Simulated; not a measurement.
# One system, several functionals: GaAs (zinc blende), {100} plane, cut in the gap of 1.44 Å between As and Ga layers, slip along 1/2<110> (one of the two unlike <110> directions of this polar plane)

Plane waves (420 eV; r2SCAN 500 eV), PAW. Every level runs on PBE's geometry and lattice, references too; where a level's own lattice differs, its energies carry a bias. One fault in a tilted cell, atoms relaxed along the normal alone, height held. The relaxation kept the symmetry of its start, so a lower minimum of less symmetry isn't excluded. Γ-centred 7×7×2 mesh, Fermi-Dirac smearing of 0.05 eV. Spin-orbit coupling is left out.

| level | highest fault energy of the shifts 1/6, 1/3, 1/2 and 2/3 (J/m²) | pressure of the bulk reference at PBE's lattice (GPa) | cost of a single point against PBEsol's (rough) |
|---|---|---|---|
| LDA | ? | ? | 0.9 |
| PBEsol | 1.85 | -2.8 | 1 |
| PBE | 1.84 | 0.0 | like PBEsol |
| r2SCAN | 2.25 | ? | 2 |

Fill in the missing entries.


- LDA, highest fault energy of the shifts 1/6, 1/3, 1/2 and 2/3 (J/m²): 1.92
- LDA, pressure of the bulk reference at PBE's lattice (GPa): -4.6
- r2SCAN, pressure of the bulk reference at PBE's lattice (GPa): -2.7
